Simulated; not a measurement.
The starting structures come from a database of crystals and need not be the phases stable at ambient conditions.

By PBEsol, the system below comes out a metal.

Without scattering a metal conducts by its projected Fermi surface.

```xyz
4
Lattice="3.7652 0.0000 0.0000 0.0000 5.3247 0.0000 0.0000 2.6624 2.6624" Properties=species:S:1:pos:R:3 pbc="T T T"
Re     0.0000     0.0000     0.0000
O      0.0000     1.3312     1.3312
O      0.0000     3.9935     1.3312
O      1.8826     0.0000     0.0000
```

The cell is taken as given; by PBEsol it stands under a pressure of -3.8 GPa.

The current flows along the normal of the first two printed cell vectors, the (110) plane of the conventional cell. No spin-orbit coupling; the value is a mean over 0.1 eV about the Fermi level.

State the ballistic conductance per area according to PBEsol run with an electronic-structure code.

0.60 × 10¹⁵ S/m² for both spins.
